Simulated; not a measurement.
Structures of equal composition on the (100) surface of rock-salt TaC: N on all C sites of the second plane; N on all C sites of the top plane. The slabs share one bottom face, and each structure is named by its start. These are constructed structures in small cells; real faces may alloy, dewet or reconstruct in larger ones, and not all known structures of the face are among them. Slabs of six atomic planes, Fermi-Dirac smearing of 0.1 eV. Bottom of the slabs: a bare face, its two planes held. Relaxed from the named starts with such symmetry as they have, on meshes of like density; energies extrapolated to zero smearing; no spin-orbit coupling, no U. Spin-polarised runs, if any, are marked in brackets, and their order is one that fits the cell; the others ran without spin.

Host crystal: rock-salt TaC, a metal or without a clear band gap (PBE).

Level of theory: PBE (plane waves to 420 eV, PAW).

### Question
Order them by energy per 1x1 cell (lowest first) at the level PBE.

### Answer
N on all C sites of the top plane (0.000 eV), N on all C sites of the second plane (0.658 eV)
